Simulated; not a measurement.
A structure of rock-salt CaO (0 0 1) on rutile SnO2 (0 0 1) (film strained to the substrate, faces as cut) off equilibrium:

```xyz
54
Lattice="4.8274 0.0000 -0.0270 0.0000 4.8274 -0.0664 -2.1907 1.5714 31.4007" Properties=species:S:1:pos:R:3 pbc="T T T"
Sn    -0.3347     4.4895     2.6142
Sn     2.1348     1.9787     1.3039
O      1.1148     3.0304     2.7806
O      3.3212     3.5902     1.0706
O      0.5375     0.7666     1.1215
O      3.0506     1.1433     2.8651
Sn    -0.3211     4.6059     5.9330
Sn     2.0676     2.1591     4.4352
O      1.1558     3.1317     6.0169
O      3.5657     3.6184     4.3117
O      0.6190     0.6463     4.3579
O      3.0372     1.2602     6.0316
Sn    -0.2790     4.6799     9.1806
Sn     2.1175     2.2307     7.6451
O      1.1955     3.1993     9.2441
O      3.5915     3.7103     7.5707
O      0.6380     0.7515     7.6164
O      3.0710     1.3316     9.2619
Sn    -0.2650     4.7347    12.3886
Sn     2.1461     2.2977    10.8934
O      1.2335     3.2747    12.5025
O      3.6177     3.7742    10.7936
O      0.6741     0.8175    10.8497
O      3.1118     1.4182    12.5217
Sn    -0.1685     4.8788    15.5137
Sn     2.1827     2.3843    14.2132
O      1.0454     3.2919    15.7438
O      3.6301     3.8459    14.0215
O      0.7340     0.9094    14.0216
O      3.0844     1.2855    15.7654
Ca     2.5488     2.8634    20.4566
Ca     0.1200     5.2616    20.4490
Ca     0.1579     2.7631    17.9233
Ca     2.4998     5.2578    17.8773
Ca     2.5897     2.9653    25.3375
Ca     0.1802     5.3828    25.3143
Ca     0.1478     2.9039    22.8973
Ca     2.5587     5.3211    22.8490
Ca     2.6257     3.0783    30.3047
Ca     0.2968     5.5904    30.2822
Ca     0.2029     3.0447    27.7593
Ca     2.6372     5.4408    27.7331
O      0.1411     2.8490    20.4709
O      2.5350     5.2800    20.4127
O      2.5878     2.8605    18.2679
O      0.1141     5.1956    17.6431
O      0.1756     2.9694    25.3716
O      2.5933     5.3778    25.2551
O      2.5626     2.9090    22.9378
O      0.1453     5.3171    22.8483
O      0.2456     3.1669    30.5923
O      2.7212     5.4801    29.9282
O      2.6183     3.0287    27.7788
O      0.2317     5.4562    27.7447
```

These are PBE (plane waves to 420 eV, PAW) values and carry that method's errors. Scalar-relativistic, without spin–orbit coupling; the runs are not spin-polarised. Its k-point mesh 5×5×1, Fermi–Dirac width 0.05 eV.

Q: What forces act on the atoms (eV/Å, in the order given), and what is the pressure?

A: 
```json
[
 {"atom": "Sn1", "Fx": "-0.047", "Fy": "0.020", "Fz": "0.318"},
 {"atom": "Sn2", "Fx": "0.027", "Fy": "-0.072", "Fz": "0.020"},
 {"atom": "O3", "Fx": "-0.085", "Fy": "0.105", "Fz": "-0.196"},
 {"atom": "O4", "Fx": "0.209", "Fy": "0.110", "Fz": "-0.064"},
 {"atom": "O5", "Fx": "-0.131", "Fy": "-0.201", "Fz": "-0.036"},
 {"atom": "O6", "Fx": "-0.012", "Fy": "-0.003", "Fz": "-0.119"},
 {"atom": "Sn7", "Fx": "-0.001", "Fy": "-0.001", "Fz": "-0.031"},
 {"atom": "Sn8", "Fx": "-0.023", "Fy": "0.021", "Fz": "0.171"},
 {"atom": "O9", "Fx": "0.061", "Fy": "-0.076", "Fz": "-0.056"},
 {"atom": "O10", "Fx": "0.015", "Fy": "0.013", "Fz": "0.008"},
 {"atom": "O11", "Fx": "-0.003", "Fy": "0.007", "Fz": "0.019"},
 {"atom": "O12", "Fx": "-0.035", "Fy": "0.024", "Fz": "-0.079"},
 {"atom": "Sn13", "Fx": "-0.006", "Fy": "-0.001", "Fz": "-0.070"},
 {"atom": "Sn14", "Fx": "-0.015", "Fy": "-0.016", "Fz": "0.011"},
 {"atom": "O15", "Fx": "0.039", "Fy": "-0.049", "Fz": "0.020"},
 {"atom": "O16", "Fx": "0.039", "Fy": "0.039", "Fz": "0.006"},
 {"atom": "O17", "Fx": "-0.040", "Fy": "-0.047", "Fz": "0.006"},
 {"atom": "O18", "Fx": "-0.052", "Fy": "0.039", "Fz": "0.021"},
 {"atom": "Sn19", "Fx": "-0.032", "Fy": "-0.017", "Fz": "-0.227"},
 {"atom": "Sn20", "Fx": "-0.024", "Fy": "-0.018", "Fz": "-0.027"},
 {"atom": "O21", "Fx": "-0.019", "Fy": "-0.012", "Fz": "0.009"},
 {"atom": "O22", "Fx": "0.055", "Fy": "0.061", "Fz": "0.081"},
 {"atom": "O23", "Fx": "-0.057", "Fy": "-0.046", "Fz": "0.097"},
 {"atom": "O24", "Fx": "-0.015", "Fy": "-0.019", "Fz": "0.003"},
 {"atom": "Sn25", "Fx": "0.022", "Fy": "0.056", "Fz": "0.058"},
 {"atom": "Sn26", "Fx": "-0.035", "Fy": "-0.017", "Fz": "-0.364"},
 {"atom": "O27", "Fx": "0.225", "Fy": "-0.141", "Fz": "0.070"},
 {"atom": "O28", "Fx": "-0.112", "Fy": "-0.127", "Fz": "0.208"},
 {"atom": "O29", "Fx": "-0.001", "Fy": "0.021", "Fz": "0.121"},
 {"atom": "O30", "Fx": "-0.142", "Fy": "0.205", "Fz": "0.050"},
 {"atom": "Ca31", "Fx": "0.026", "Fy": "0.013", "Fz": "0.162"},
 {"atom": "Ca32", "Fx": "0.021", "Fy": "0.011", "Fz": "0.324"},
 {"atom": "Ca33", "Fx": "-0.003", "Fy": "0.067", "Fz": "0.196"},
 {"atom": "Ca34", "Fx": "0.062", "Fy": "-0.007", "Fz": "0.205"},
 {"atom": "Ca35", "Fx": "0.003", "Fy": "0.008", "Fz": "-0.109"},
 {"atom": "Ca36", "Fx": "0.009", "Fy": "0.010", "Fz": "-0.068"},
 {"atom": "Ca37", "Fx": "0.020", "Fy": "0.016", "Fz": "0.089"},
 {"atom": "Ca38", "Fx": "0.018", "Fy": "0.016", "Fz": "0.129"},
 {"atom": "Ca39", "Fx": "0.055", "Fy": "0.007", "Fz": "-0.166"},
 {"atom": "Ca40", "Fx": "-0.024", "Fy": "-0.081", "Fz": "-0.174"},
 {"atom": "Ca41", "Fx": "0.004", "Fy": "0.000", "Fz": "-0.316"},
 {"atom": "Ca42", "Fx": "0.006", "Fy": "0.011", "Fz": "-0.142"},
 {"atom": "O43", "Fx": "0.029", "Fy": "-0.011", "Fz": "-0.144"},
 {"atom": "O44", "Fx": "-0.002", "Fy": "0.022", "Fz": "-0.161"},
 {"atom": "O45", "Fx": "0.042", "Fy": "0.034", "Fz": "-0.216"},
 {"atom": "O46", "Fx": "-0.068", "Fy": "-0.083", "Fz": "-0.216"},
 {"atom": "O47", "Fx": "0.004", "Fy": "0.016", "Fz": "0.116"},
 {"atom": "O48", "Fx": "0.012", "Fy": "0.003", "Fz": "0.022"},
 {"atom": "O49", "Fx": "0.015", "Fy": "0.013", "Fz": "-0.044"},
 {"atom": "O50", "Fx": "0.008", "Fy": "0.006", "Fz": "-0.144"},
 {"atom": "O51", "Fx": "-0.081", "Fy": "0.100", "Fz": "0.170"},
 {"atom": "O52", "Fx": "0.035", "Fy": "-0.042", "Fz": "0.185"},
 {"atom": "O53", "Fx": "-0.012", "Fy": "-0.012", "Fz": "0.143"},
 {"atom": "O54", "Fx": "0.015", "Fy": "0.026", "Fz": "0.129"}
]
```

Pressure: -0.66 GPa.
